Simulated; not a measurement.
SiC under load (space group F-43m), PBEsol with spin-orbit coupling, rigid bands run with an electronic-structure code. Condition of this run: hydrostatic pressure 10 GPa (the target of the relaxation). Band gap 1.20 eV, N_c = 1.40e19 cm⁻³ and N_v = 1.50e20 cm⁻³ at 300 K, conductivity masses of 0.291 mₑ (electrons) and 0.703 mₑ (holes). Take k_BT = 0.02585 eV.

Problem. Find the intrinsic carrier density and the intrinsic Fermi level.

Solution. n_i = √(N_c N_v) exp(−E_g/2k_BT) = 4.58e19 × exp(−23.21) = 3.8e9 cm⁻³. The level lies (k_BT/2) ln(N_v/N_c) = 31 meV from mid-gap (positive towards the conduction band). Each 0.1 eV added to the gap lowers n_i by a factor of 6.9.

Problem. What thermal injection velocity √(2k_BT/πm) limits a ballistic channel?

Solution. 9.97e6 cm/s for electrons and 6.42e6 cm/s for holes, a ratio of √(m_h/m_e) = 1.55, for dilute carriers.

Problem. A film of it is 8 nm thick. Estimate the confinement energies in an infinite well.

Solution. ħ²π²/(2m t²) = 0.376 eV·nm²/(m/mₑ × t²) gives 20.2 meV for electrons and 8.36 meV for holes, so the gap would widen to about 1.23 eV. Finite barriers and nonparabolic bands lower this, and with several valleys or bands the heaviest mass along the normal sets the lowest level, not this average.

Rigid bands with the computed gap; masses take one relaxation time for all states.
